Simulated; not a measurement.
Surface energy of the (110) surface of zinc-blende AlN (a metastable polymorph) in its 1x1 cell (cut with top plane Al + N, bottom plane Al + N), outermost plane spacing 1.56 Å in the ideal cut, worked from total energies, which count from the potentials' own zero.

The numbers are results of RPBE, at the PBE geometry (plane waves to 420 eV, PAW), not measurements.

Model: 16-atom slab, Al8N8, 10.9 Å thick at the start, 8x6x1 mesh, Fermi-Dirac 0.025 eV, dipole correction, single point; on the structure that PBE left under its start's symmetry; no spin, no spin-orbit, no U.

```csv
quantity,value
"slab, Al8N8",-7425.1085 eV
"bulk cell, AlN, on the slab's in-plane mesh",-928.5817 eV
area of one face,13.709 Å²
```

Problem. What surface energy follows, as the mean over the slab's two faces?

Solution. the slab holds N = 8 bulk cells, so E(slab) − N·E(bulk) = 3.545 eV. Divided by 2A = 27.42 Å² this is 129.3 meV/Å², and with 1 eV/Å² = 16.02 J/m², γ = 2.07 J/m².
